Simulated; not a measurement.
## BAs: response to strain

Consider BAs in the zinc blende structure (space group F-43m, No. 216).

```
CELL_PARAMETERS angstrom
      0.00000     2.36609     2.36609
      2.36609     0.00000     2.36609
      2.36609     2.36609     0.00000
ATOMIC_POSITIONS crystal
  B  0.00000 0.00000 0.00000
  As 0.25000 0.25000 0.25000
```

Cartesian axes are those of the cell as printed.

Strains are applied to the cell and any free atomic positions relax; under biaxial strain the out-of-plane vector relaxes too.

Level of theory: LDA, PAW, cutoff 420 eV, no spin-orbit coupling.

Candidates:
(a) biaxial strain +0.42 %, plane normal [111], relaxed out of plane
(b) biaxial strain −1.25 %, plane normal [111], relaxed out of plane
(c) biaxial strain −0.42 %, plane normal [111], relaxed out of plane

Question: Order them by out-of-plane strain, highest first.

Answer: (b) biaxial strain −1.25 %, plane normal [111], relaxed out of plane (+0.31 %), (c) biaxial strain −0.42 %, plane normal [111], relaxed out of plane (+0.10 %), (a) biaxial strain +0.42 %, plane normal [111], relaxed out of plane (-0.10 %)

No phonon test of stability was made.
